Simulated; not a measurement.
Here is the system:

```
CELL_PARAMETERS angstrom
      4.06523     0.00000     0.00000
     -2.03262     3.52060     0.00000
      0.00000     0.00000     6.73724
ATOMIC_POSITIONS crystal
  Cu 0.66667 0.33333 0.87276
  Cu 0.33333 0.66667 0.37276
  I  0.66667 0.33333 0.50224
  I  0.33333 0.66667 0.00224
```

A single point on CuI with a change (pressure 5 GPa), its geometry relaxed with PBEsol.

Calculations: PBEsol (plane waves to 420 eV, PAW, spin-orbit coupling included). Settings: 9×9×5 k-points, 0.05 eV Fermi–Dirac smearing.

What gap character does the calculation give?

Direct at Γ.

Predict the band gap.

1.27 eV.

What electron mass does the calculation give?

0.13 mₑ along c, 0.15 mₑ across (at Γ).

Estimate the valence-band top at Γ (three highest Kramers pairs, from the VBM).

0.00, -0.08, -0.60 eV.

Single points use the geometry relaxed with PBEsol. Load acts through the strain it causes; cell and atoms are relaxed under it. Effective masses come from finite differences of ±0.01 Å⁻¹. No phonon test of stability was made. Tetrahedral semiconductors of this kind turn to denser phases somewhere between about 1 and 50 GPa; those were not computed, so compressed cells here can lie past the real transition. The cell was made from CuI in the wurtzite structure (space group P6_3mc, No. 186) by this change: pressure 5 GPa. This is not the structure that CuI has at room temperature and ambient pressure.

The program is a quantum-chemistry and plane-wave code.
